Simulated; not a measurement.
Consider KNbO3 in the cubic perovskite structure (space group Pm-3m, No. 221; a = 4.0266 Å).

Method: PBE/PAW, no SOC, earlier PAW set.

Base values:

Volume per atom: 13.06 Å³
Band gap: 1.53 eV
Smallest direct gap: 2.19 eV
Width of the top valence band: 1.06 eV

One thing is altered: hydrostatic tension (pressure −1 GPa).

### Question
Estimate the effect on the volume per atom.

### Answer
The volume per atom grows by 0.075 Å³ to 13.13 Å³.

### Question
How does this affect the band gap?

### Answer
The band gap falls by 0.01 eV to 1.52 eV.

### Question
What happens to the smallest direct gap?

### Answer
The smallest direct gap falls by 0.011 eV, from 2.19 eV to 2.17 eV.

### Question
What happens to the width of the top valence band?

### Answer
The width of the top valence band is still 1.06 eV.

Load acts through the strain it causes; cell and atoms are relaxed under it. Stability against distortions was not tested. Many cubic perovskites are stable only at high temperature; tilts and polar distortions were not tested. This is not the structure that KNbO3 has at room temperature and ambient pressure.
